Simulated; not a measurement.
Cost and result by functional for the adsorption energy of O on monolayer 1H WS2, one in a 3x3 cell, started at the site 'bridge S-S (span 3.2 Å)', in the program (plane waves, PAW). Single points on the PBE structure, on one kind of machine; costs are rough ratios of the slab run's core time (references not counted) to the cheapest single point. r2SCAN's cost holds its higher cutoff (500 against 420 eV). Differences are taken against r2SCAN for comparison alone: no measured value is at hand, so the table doesn't rank accuracy. The points keep PBE's geometry, so each functional's own relaxation is left out.

Host crystal: monolayer 1H WS2, with a band gap (PBE, scalar-relativistic without spin-orbit coupling).

Slab: 28 atoms; k 2x2x1, smearing 0.01 eV, dipole-corrected; 1 atoms held, the rest relaxed; no symmetry held; spin-polarised, no spin-orbit, no U, no dispersion correction. The starting moment vanished. At the end it is bonded to S. In PBE it is, or lies within 0.03 eV of, the lowest of the starts that converged. These notes are the PBE run's. r2SCAN: The program's check for a lower electronic state was not made. Adsorption energies are against ½ O2(g). A negative adsorption energy means that the adsorbate is more stable on the surface than in its reference.

| functional | relative cost | adsorption energy (eV) | less r2SCAN (eV) |
|---|---|---|---|
| RPBE | 1 | -0.14 | 0.21 |
| r2SCAN | 2 | -0.35 | 0.00 |
| PBE (the relaxed run's value) | – | -0.33 | 0.02 |

The values span 0.21 eV, while the single points' costs differ by a factor of roughly 2. Differences are of unrounded values.

The program is an electronic-structure code.
